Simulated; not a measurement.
Base system: PbTiO3 in the cubic perovskite structure (space group Pm-3m, No. 221; a = 3.9193 Å).

Method: PBEsol, PAW, 420 eV (spin-orbit coupling left out).

Before the change:

The valley order comes out as Γ 1.57 eV; a point along ⟨100⟩, about 0.1 Å⁻¹ from Γ 1.57 eV; X along ⟨100⟩ 1.57 eV; a point along ⟨111⟩, about 0.7 Å⁻¹ from Γ 2.60 eV and the hole mass comes out as 0.22 mₑ along k, 0.74 mₑ across (at X). The density is 8.36 g/cm³.

Perturbation: cell and atoms relaxed at a pressure of 9 GPa.

Problem. Predict the new valley order.

Solution. The valley order (the lowest conduction-band minima on the path, energy above the VBM, named in the base's zone) changes from Γ 1.57 eV; a point along ⟨100⟩, about 0.1 Å⁻¹ from Γ 1.57 eV; X along ⟨100⟩ 1.57 eV; a point along ⟨111⟩, about 0.7 Å⁻¹ from Γ 2.60 eV to X along ⟨100⟩ 1.50 eV; a point along ⟨100⟩, about 0.7 Å⁻¹ from Γ 1.50 eV; a point along ⟨100⟩, about 0.6 Å⁻¹ from Γ 1.50 eV; a point along ⟨100⟩, about 0.5 Å⁻¹ from Γ 1.50 eV.

Problem. What happens to the mean gap deformation potential ΔEg/Δln V?

Solution. The mean gap deformation potential ΔEg/Δln V comes out as +1.7 eV.

Problem. What happens to the hole mass?

Solution. The hole mass becomes 0.20 mₑ along k, 0.73 mₑ across (at X) (base: 0.22 mₑ along k, 0.74 mₑ across (at X)).

Problem. What does the calculation give for the density after the change?

Solution. The density increases by 0.37 g/cm³ to 8.73 g/cm³.

With Pb present, leaving out spin-orbit coupling can change the band edges. Load acts through the strain it causes; cell and atoms are relaxed under it. Effective masses come from finite differences of ±0.01 Å⁻¹. Along k means along the line from Γ to the band edge. Stability against distortions was not tested. No other phases were tried under pressure. All final runs are without spin polarisation. Many cubic perovskites are stable only at high temperature; tilts and polar distortions were not tested. This is not the structure that PbTiO3 has at room temperature and ambient pressure.
